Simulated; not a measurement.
# By hand: formation energy of the neutral 2 P_Si in Si (diamond, Fd-3m)

Consider the formation energy of the neutral 2 P_Si in Si (diamond, Fd-3m). Reaction: 2 P (black phosphorus) + 46 Si (diamond) → cell A.

A: a supercell of 48 sites of Si (diamond, Fd-3m) with two times P on a Si site (4 Si at 2.29 Å); the closest two of these centres are 3.8 Å apart; the cell measures 5.4 × 5.4 × 32.5 Å, so with their periodic images the P atoms fill a whole (001) layer, and the energy is that of such a layer per two P atoms, not of an isolated pair; spin state with PBE: run without spin.

The program with PAW potentials; structures come from PBE+D3(BJ) relaxations, nuclei static, no net charge. The program runs with its PAW set soft_1. Other levels take these structures. The lattices are those relaxed with PBE+D3(BJ), so at other levels the solids can be strained, which adds to the spread. Larger cells are relaxed from a start prepared with the learned potential CHGNet, on a coarser mesh till forces fall under 0.03 eV/Å, which some starts already meet. A dispersion term (D3(BJ), or D4 for r2SCAN) was computed beside these levels and is taken off wherever the name lacks it. Space groups of crystals are read within 0.01 Å. Mesh and cell size may move defect energies by 0.1 eV or more. Cell A has symmetry P-4m2 within 0.02 Å and got no random move, so less symmetric positions, which may lie lower, weren't tried.

Total energies of the cells in eV, at zero smearing width. They compare only within one column; the weights balance every element.

| cell | atoms | weight | PBE | LDA |
|---|---|---|---|---|
| A: Si:2 P_Si | 48 | +1 | -30758.00744 | -29449.35052 |
| P (black phosphorus) | 4 | −1/2 | -3022.56188 | -2903.82963 |
| Si (diamond) | 48 | −23/24 | -30518.71706 | -29215.13181 |

PBE: (-30758.00744) − 1/2 × (-3022.56188) − 23/24 × (-30518.71706) = 0.377 eV.

LDA: (-29449.35052) − 1/2 × (-2903.82963) − 23/24 × (-29215.13181) = 0.399 eV.
